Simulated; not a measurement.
Functionals compared on the (10-12) surface of hexagonal (lonsdaleite) Ge in its 1x1 cell, outermost plane spacing 1.01 Å in the ideal cut, in the program (plane waves, PAW). The structure was relaxed with PBE; the other rows are single points on it, each with its references at the same level. Cutoff 420 eV (500 eV for r2SCAN).

Set-up: 18 atoms, 10.7 Å thick at the start; mesh 6x3x1; 0.025 eV smearing; dipole correction on; all atoms relaxed; symmetry of the start imposed; no spin (no spin-polarised run to compare, though such a face may carry moments), no spin-orbit, no U. The slab shows no gap over 0.04 eV on its mesh. These notes are the PBE run's.

```json
[
 {"functional": "PBE", "surface energy (J/m²)": "1.09", "work function of the top face (eV)": "4.58", "rough cost of the single point": "–"},
 {"functional": "LDA", "surface energy (J/m²)": "1.35", "work function of the top face (eV)": "4.80", "rough cost of the single point": "about 110 core-seconds (a rough figure)"},
 {"functional": "PBEsol", "surface energy (J/m²)": "1.25", "work function of the top face (eV)": "4.63", "rough cost of the single point": "around 90 core-seconds (rough)"},
 {"functional": "RPBE", "surface energy (J/m²)": "0.97", "work function of the top face (eV)": "4.49", "rough cost of the single point": "very roughly 110 core-seconds"},
 {"functional": "r2SCAN", "surface energy (J/m²)": "1.35", "work function of the top face (eV)": "4.76", "rough cost of the single point": "roughly 3.0 core-minutes"}
]
```

The program is a quantum-chemistry and plane-wave code.
